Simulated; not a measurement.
# BaS: energy against strain

BaS (rock salt, Fm-3m, 33.212 Å³/atom at rest) under an equal strain ε in the (111) plane with the normal axis free, as in a coherent film. PBE in a plane-wave DFT program (PAW, default set), 420 eV, 9×9×9 Γ-centred mesh, Fermi-Dirac smearing 0.05 eV; ions are relaxed within the symmetry of each cell.

Here s stands for strain and y for E less E0.

| strain (%) | E less E0 (meV/atom) |
|---|---|
| -2.50 | ? |
| -1.25 | 2.30 |
| -0.83 | 1.00 |
| -0.42 | 0.25 |
| 0.00 | 0.00 |
| 0.42 | 0.26 |
| 0.83 | 1.01 |
| 1.25 | 2.25 |

Q: Fit y against s with a parabola, and predict the withheld value at s = -2.50.

A: Least squares gives y = 0.000 - 0.0103·s + 1.4567·s². Residuals (row less fit): 0.011, -0.012, -0.011, 0.000, 0.007, 0.015, -0.013; standard error 0.015 (degrees of freedom: 4). Twice the quadratic coefficient over the volume, 2 × 1.4567 meV × 10⁴ × 0.1602 / 33.212 Å³, is twice the biaxial elastic modulus of this plane = 141 ± 0.9 GPa. At the withheld row, y = 0.000 - 0.0103 × (-2.50) + 1.4567 × (-2.50)² = 9.130 meV/atom. The calculation gives 9.40 meV/atom, 0.270 meV/atom above the prediction (2.9 % of the range of y in the table). The row lies outside the fitted rows, so this is an extrapolation. From the scatter of the fitted rows alone, a prediction at this place has a standard error of 0.056 meV/atom, so the miss is 4.8 times that.

One order more, fitted to all 13 runs of the series, follows each within 0.01, so the miss is the next term of a smooth law. Rows are the converged runs of the series near zero and its far end; series whose fitted rows scatter by over a few per cent of the range, as at a crossing or softening among them, aren't shown in this form. Most that stay on the fit to the last digits aren't either.
